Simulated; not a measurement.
A structure of fluorite-type NiSi2 (0 0 1) on silicon (0 0 1) (film strained to the substrate, faces as cut) off equilibrium:

```yaml
crystal:
  lattice:
    - [3.86787, 0.00000, 0.00128]
    - [0.00000, 3.86787, 0.01623]
    - [-1.60159, 0.12238, 28.30666]
  atoms:
    - { symbol: Si, position: [0.03269, 0.01620, 0.07846] }
    - { symbol: Si, position: [0.51351, 0.08928, 0.03223] }
    - { symbol: Si, position: [0.57308, 0.50547, 0.17508] }
    - { symbol: Si, position: [0.05286, 0.51056, 0.12647] }
    - { symbol: Si, position: [0.11348, 0.99791, 0.27133] }
    - { symbol: Si, position: [0.59341, 0.00163, 0.22308] }
    - { symbol: Si, position: [0.65317, 0.49131, 0.36788] }
    - { symbol: Si, position: [0.13351, 0.49470, 0.31959] }
    - { symbol: Si, position: [0.19186, 0.98308, 0.46458] }
    - { symbol: Si, position: [0.67248, 0.98758, 0.41613] }
    - { symbol: Si, position: [0.72657, 0.49565, 0.55965] }
    - { symbol: Si, position: [0.21022, 0.48027, 0.51273] }
    - { symbol: Ni, position: [0.40877, 0.23854, 0.77615] }
    - { symbol: Ni, position: [0.87244, 0.71748, 0.68377] }
    - { symbol: Ni, position: [0.48269, 0.20202, 0.95843] }
    - { symbol: Ni, position: [0.94435, 0.74318, 0.86640] }
    - { symbol: Si, position: [0.88997, 0.24414, 0.73205] }
    - { symbol: Si, position: [0.38810, 0.75614, 0.72899] }
    - { symbol: Si, position: [0.35335, 0.85584, 0.63851] }
    - { symbol: Si, position: [0.84582, 0.25498, 0.63545] }
    - { symbol: Si, position: [0.96568, 0.23591, 0.91750] }
    - { symbol: Si, position: [0.46517, 0.70829, 0.91698] }
    - { symbol: Si, position: [0.42695, 0.74344, 0.82426] }
    - { symbol: Si, position: [0.92711, 0.24641, 0.82370] }
```

These are PBE (plane waves to 420 eV, PAW) values and carry that method's errors. Scalar-relativistic, without spin–orbit coupling; the runs are not spin-polarised. Its k-point mesh 8×8×1, Fermi–Dirac width 0.05 eV.

Problem. What forces act on the atoms (eV/Å, in the order given), and what is the pressure?

Solution. 
| atom | Fx | Fy | Fz |
|---|---|---|---|
| Si1 | -0.008 | -0.198 | 0.015 |
| Si2 | 0.015 | -0.415 | 0.541 |
| Si3 | -0.006 | -0.006 | -0.104 |
| Si4 | 0.010 | 0.130 | 0.260 |
| Si5 | -0.007 | 0.009 | 0.003 |
| Si6 | 0.005 | 0.012 | 0.052 |
| Si7 | 0.008 | -0.011 | -0.001 |
| Si8 | -0.010 | -0.020 | 0.006 |
| Si9 | 0.040 | 0.051 | -0.153 |
| Si10 | -0.018 | -0.047 | 0.034 |
| Si11 | -0.075 | 0.183 | 0.238 |
| Si12 | -0.116 | -0.203 | 0.029 |
| Ni13 | -0.018 | 0.527 | 0.376 |
| Ni14 | -0.054 | 0.911 | 0.526 |
| Ni15 | -0.016 | 0.434 | -0.671 |
| Ni16 | -0.006 | -0.022 | 0.679 |
| Si17 | 0.022 | -0.284 | -0.331 |
| Si18 | 0.040 | -0.360 | 0.180 |
| Si19 | 0.035 | -0.607 | -0.876 |
| Si20 | 0.125 | -0.050 | -0.199 |
| Si21 | 0.010 | -0.085 | 0.103 |
| Si22 | 0.002 | 0.195 | 0.019 |
| Si23 | -0.007 | -0.112 | -0.492 |
| Si24 | 0.027 | -0.033 | -0.233 |

Pressure: 0.68 GPa.
